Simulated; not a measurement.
Start of a relaxation of (Hf,Ce)O2 alloy cell CeHfO4 (polar orthorhombic (Pca2_1) start), prepared with a machine-learned potential:

```xyz
24
Lattice="5.4246 0.0000 -0.0001 -0.0001 10.5179 0.0004 -0.0001 0.0002 5.3443" Properties=species:S:1:pos:R:3 pbc="T T T"
Hf     2.9467     3.8121     1.3588
Ce     2.7399     9.2678     1.6540
Hf     5.1875     3.8127     4.0309
Ce     5.3945     9.2684     4.3261
Hf     2.4758     1.4460     4.0307
Ce     2.6825     6.5076     4.3261
Hf     0.2346     1.4454     1.3588
Ce     0.0278     6.5077     1.6540
O      4.3344     5.0278     0.1285
O      4.4698    10.4563     0.7643
O      3.7992     5.0281     2.8005
O      3.6645    10.4565     3.4366
O      1.0876     0.2294     2.8003
O      0.9523     5.3184     3.4347
O      1.6225     0.2300     0.1280
O      1.7563     5.3175     0.7619
O      1.6459     2.7132     2.5610
O      1.4042     7.9464     2.9821
O      1.0636     2.7132    -0.1111
O      1.3065     7.9465     0.3099
O      3.7762     2.5441    -0.1103
O      4.0189     7.8285     0.3083
O      4.3579     2.5435     2.5621
O      4.1162     7.8290     2.9806
```

These are PBE (plane waves to 420 eV, PAW) values and carry that method's errors. No spin–orbit coupling; the runs are not spin-polarised; cerium has no Hubbard term. Its k-point mesh 4×2×4, Fermi–Dirac width 0.01 eV.

Held fixed: nothing of the cell; free forces relaxed under 0.03 eV/Å.

**Question.** What does it relax into, and how much energy is released?

**Answer.** The energy falls by 0.248 eV, and the end has space group Pca2_1.

```xyz
24
Lattice="5.5937 0.0000 0.0000 0.0000 10.4926 0.0000 0.0000 0.0000 5.3866" Properties=species:S:1:pos:R:3 pbc="T T T"
Hf     3.1476     3.8766     1.4100
Ce     2.8790     9.2254     1.7307
Hf     5.2405     3.8766     4.1033
Ce     5.5093     9.2255     4.4241
Hf     2.4437     1.3681     4.1033
Ce     2.7125     6.5118     4.4241
Hf     0.3508     1.3681     1.4100
Ce     0.0821     6.5118     1.7308
O      4.5302     5.1070     0.2487
O      4.6206    10.4854     0.7262
O      3.8579     5.1070     2.9421
O      3.7676    10.4853     3.4195
O      1.0610     0.1377     2.9421
O      0.9707     5.2520     3.4196
O      1.7334     0.1377     0.2488
O      1.8237     5.2519     0.7262
O      2.0070     2.4736     2.3697
O      1.5191     7.8884     3.0356
O      0.7874     2.4736    -0.3236
O      1.2757     7.8883     0.3424
O      3.5845     2.7709    -0.3235
O      4.0726     7.8489     0.3423
O      4.8036     2.7708     2.3699
O      4.3160     7.8489     3.0356
```
